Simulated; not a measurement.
Starting structure for F on monolayer 1H WS2, one in a 3x3 cell, started at the site 'hollow S-S-S'.

```
CELL_PARAMETERS angstrom
      9.56220     0.00000     0.00000
     -4.78110     8.28111     0.00000
      0.00000     0.00000    22.50000
ATOMIC_POSITIONS crystal
  W  0.11111 0.22222 0.50000
  W  0.11111 0.55556 0.50000
  W  0.11111 0.88889 0.50000
  W  0.44444 0.22222 0.50000
  W  0.44444 0.55556 0.50000
  W  0.44444 0.88889 0.50000
  W  0.77778 0.22222 0.50000
  W  0.77778 0.55556 0.50000
  W  0.77778 0.88889 0.50000
  S  0.22222 0.11111 0.56983
  S  0.22222 0.44444 0.56983
  S  0.22222 0.77778 0.56983
  S  0.55556 0.11111 0.56983
  S  0.55556 0.44444 0.56983
  S  0.55556 0.77778 0.56983
  S  0.88889 0.11111 0.56983
  S  0.88889 0.44444 0.56983
  S  0.88889 0.77778 0.56983
  S  0.22222 0.11111 0.43017
  S  0.22222 0.44444 0.43017
  S  0.22222 0.77778 0.43017
  S  0.55556 0.11111 0.43017
  S  0.55556 0.44444 0.43017
  S  0.55556 0.77778 0.43017
  S  0.88889 0.11111 0.43017
  S  0.88889 0.44444 0.43017
  S  0.88889 0.77778 0.43017
  F  0.00000 0.00000 0.60450
```

Calculation: PBE (plane waves to 420 eV, PAW).

Slab: 28 atoms; k 2x2x1, smearing 0.01 eV, dipole-corrected; 1 atoms held, the rest relaxed; held to the part of the start's symmetry that mesh and held atoms allow; spin-polarised, no spin-orbit, no U, no dispersion correction. Held atoms (counted from 1): 5.

Question: Which atoms move most when this structure relaxes, how far, and what energy is gained?

Answer: the energy falls by 2.31 eV. The run ends with a moment of 1.0 μB a cell. At the end it is bonded to S. In PBE it is, or lies within 0.03 eV of, the lowest of the starts that converged. Moves over a fifth of the largest (Å, atoms counted from 1):

| atom | Δx | Δy | Δz |
|---|---|---|---|
| F28 | -1.07 | 0.62 | 0.99 |

Path of the relaxation:

| step | E − E_final (eV) | largest force component (eV/Å) |
|---|---|---|
| 1 | 2.309 | 4.804 |
| 3 | 0.831 | 2.010 |
| 6 | 0.369 | 0.043 |
| 8 | 0.363 | 0.106 |
| 11 | 0.159 | 0.416 |
| 13 | 0.017 | 0.202 |
| 16 | 0.000 | 0.019 |
| 18 | 0.000 | 0.009 |
